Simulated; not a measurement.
End structure of H2O on the 1x1 (101) surface of anatase TiO2 (cut with top plane O), one in a 2x1 cell, started at the site 'hollow O-O-O over O at depth 4.4 Å':

Host crystal: anatase TiO2, with a band gap (PBE, scalar-relativistic without spin-orbit coupling).

```yaml
crystal:
  lattice:
    - [7.59752, 0.00000, 0.00000]
    - [1.89938, 5.20899, 0.00000]
    - [0.00000, 0.00000, 28.50000]
  atoms:
    - { symbol: O, position: [0.14089, 0.43645, 0.33526] }
    - { symbol: O, position: [0.64089, 0.43645, 0.33526] }
    - { symbol: Ti, position: [0.06428, 0.74287, 0.36727] }
    - { symbol: Ti, position: [0.56428, 0.74287, 0.36727] }
    - { symbol: O, position: [0.28898, 0.84409, 0.35911] }
    - { symbol: O, position: [0.78898, 0.84409, 0.35911] }
    - { symbol: O, position: [0.46828, 0.12690, 0.38395] }
    - { symbol: O, position: [0.96828, 0.12690, 0.38395] }
    - { symbol: Ti, position: [0.19890, 0.20438, 0.38398] }
    - { symbol: Ti, position: [0.69890, 0.20438, 0.38398] }
    - { symbol: O, position: [0.11103, 0.55589, 0.41952] }
    - { symbol: O, position: [0.61103, 0.55589, 0.41952] }
    - { symbol: O, position: [0.21927, 0.12291, 0.45736] }
    - { symbol: O, position: [0.71927, 0.12291, 0.45736] }
    - { symbol: Ti, position: [0.13595, 0.45723, 0.48882] }
    - { symbol: Ti, position: [0.63450, 0.46085, 0.48924] }
    - { symbol: O, position: [0.36534, 0.53803, 0.49109] }
    - { symbol: O, position: [0.86490, 0.54103, 0.49002] }
    - { symbol: O, position: [0.04306, 0.82994, 0.50795] }
    - { symbol: O, position: [0.54192, 0.83005, 0.50852] }
    - { symbol: Ti, position: [0.27240, 0.90719, 0.51090] }
    - { symbol: Ti, position: [0.77415, 0.90714, 0.50920] }
    - { symbol: O, position: [0.18481, 0.24831, 0.54176] }
    - { symbol: O, position: [0.69093, 0.24955, 0.54163] }
    - { symbol: O, position: [0.29343, 0.81806, 0.58095] }
    - { symbol: O, position: [0.79695, 0.81876, 0.57836] }
    - { symbol: Ti, position: [0.20754, 0.17314, 0.61257] }
    - { symbol: Ti, position: [0.70410, 0.17843, 0.61236] }
    - { symbol: O, position: [0.43547, 0.25696, 0.61117] }
    - { symbol: O, position: [0.93748, 0.25184, 0.61411] }
    - { symbol: O, position: [0.11377, 0.53680, 0.63926] }
    - { symbol: O, position: [0.61886, 0.53276, 0.63901] }
    - { symbol: Ti, position: [0.34036, 0.63522, 0.63593] }
    - { symbol: Ti, position: [0.84156, 0.63659, 0.63085] }
    - { symbol: O, position: [0.26965, 0.95516, 0.66421] }
    - { symbol: O, position: [0.75635, 0.94762, 0.66238] }
    - { symbol: O, position: [0.39457, 0.41336, 0.70723] }
    - { symbol: H, position: [0.52684, 0.30657, 0.70811] }
    - { symbol: H, position: [0.33037, 0.28768, 0.70577] }
```

Set-up: 39 atoms, 9.4 Å thick at the start under the adsorbate (thin: gaps and levels are the slab's own); mesh 3x4x1; 0.01 eV smearing; dipole correction on; 14 atoms held, the rest relaxed; no symmetry held; no spin, no spin-orbit, no U. At the end it is bonded to Ti. In D3-corrected PBE it is, or lies within 0.03 eV of, the lowest of the starts that converged.

A negative adsorption energy means that the adsorbate is more stable on the surface than in its reference.

Question: What is the computed gap of the slab on its k-mesh (unnamed code with PBE with D3(BJ) dispersion)?

Answer: 2.48 eV

Question: Give the highest filled level below the top vacuum level at the level PBE with D3(BJ) dispersion.

Answer: 6.92 eV

Question: Estimate the change of the step from the bottom to the top vacuum level, against the clean slab that PBE with D3(BJ) dispersion returns for this input.

Answer: -0.53 eV

Question: What is the computed adsorption energy against H2O(g) (PBE with D3(BJ) dispersion)?

Answer: -18.6 kcal/mol
